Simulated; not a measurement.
ZrO2 (Pbca, No. 61, 24 atoms in the cell; start mp-1190186; a measured phase of this formula has another space group), treated with r²SCAN+SOC (PAW).

Run with plane-wave cutoff 560 eV, 6×4×6 k mesh (along the axes of the cell as run), Fermi–Dirac smearing 0.01 eV, PAW data made under PBE.

Cell (relaxed with PBEsol):

ZrO$_{2}$ is taken in the orthorhombic space group Pbca (No. 61), Pearson symbol oP24. Lattice parameters: a = 5.071 Å, b = 10.044 Å, c = 5.249 Å, α = β = γ = 90.00°. Zr on 8c is surrounded by 7 O at 2.046–2.221 Å. O1 on 8c is surrounded by 3 Zr at 2.046–2.179 Å (trigonal planar). O2 on 8c sees 4 Zr at 2.145–2.221 Å. (Neighbours: up to the widest gap in distance over summed covalent radii, below 1.35, at either atom; cation-cation and far metal-metal contacts left out.)

Estimate the band gap and smallest direct gap on the k points sampled that the calculation returns.


band gap: 4.32 eV (indirect)
smallest direct gap on the k points sampled: 4.46 eV

Note: cell and atoms aren't relaxed at this level (largest force component 0.06 eV/Å, pressure 3.6 GPa).

Computed values are for the static lattice.

The result took about 60 core-minutes (a rough figure).

A start named mp-… is a Materials Project structure, which need not be a measured phase.
